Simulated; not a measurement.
Base system: Sc in the hcp (Mg type) structure (space group P6_3/mmc, No. 194; relaxed with 0.1 eV smearing).

```
Sc
1.0
    3.31794     0.00000     0.00000
   -1.65897     2.87342     0.00000
    0.00000     0.00000     5.18600
Sc
2
Direct
  0.66667   0.33333   0.75000
  0.33333   0.66667   0.25000
```

Cartesian axes are those of the cell as printed.

All numbers come from PBE/PAW, no spin-orbit coupling.

Now apply this change: uniaxial strain ε_xx = −1.50 %, all other strain components held at zero, atoms relaxed at fixed cell.

**Question.** Predict the stress tensor and what it implies for the stiffness.

**Answer.** Stress of the strained cell less that of the base (GPa, compression positive):
```
    1.5     0.0     0.0
    0.0     0.6     0.0
    0.0     0.0     0.4
```

Then −Δσ_ii/ε with ε = -0.0150 gives secant stiffness values (nonlinear terms included at this strain): C11 ≈ 102 GPa, C12 ≈ 39 GPa and C13 ≈ 30 GPa.

No phonon test of stability was made. All final runs are without spin polarisation.
